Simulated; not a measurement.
**Point defects in BaZrO3**

Take a 20-atom supercell of BaZrO$_{3}$ in the cubic perovskite structure (space group Pm-3m, No. 221; a = 4.2272 Å) at its relaxed geometry as the base.

One neutral defect a cell, atoms relaxed at fixed cell.

Computed with PBE, PAW, 420 eV (no spin-orbit coupling).

```tsv
change	pressure	gap of the supercell	largest displacement of a host atom from its site in the perfect cell
perfect supercell	0.0 GPa	3.18 eV	–
Na on a Ba site	[?]	zero	[?]
S on a O site, symmetric start	9.0 GPa	2.63 eV	0.19 Å
O on a Zr site (antisite), symmetric start	-1.2 GPa	zero	0.07 Å
Se on a O site, symmetric start	12.1 GPa	2.48 eV	0.22 Å
```

### Question
Complete the table.

### Answer

- Na on a Ba site, pressure: -1.1 GPa
- Na on a Ba site, largest displacement of a host atom from its site in the perfect cell: 0.08 Å

Other magnetic states of the two defect cells with no gap were not ruled out. In so small a cell the defect repeats every few ångströms: this is an ordered compound, not a dilute defect. A case with no gap was solved on a k-mesh chosen for an insulator, which is coarse for it. Defects with a symmetric start kept the site's symmetry and may sit on a saddle; the others started slightly shaken. Starting moments died away, wholly or in part, for O on a Zr site (antisite), where another magnetic solution may exist. They also did for S and Se on a O site, as expected: both are isovalent with O and leave a closed shell.
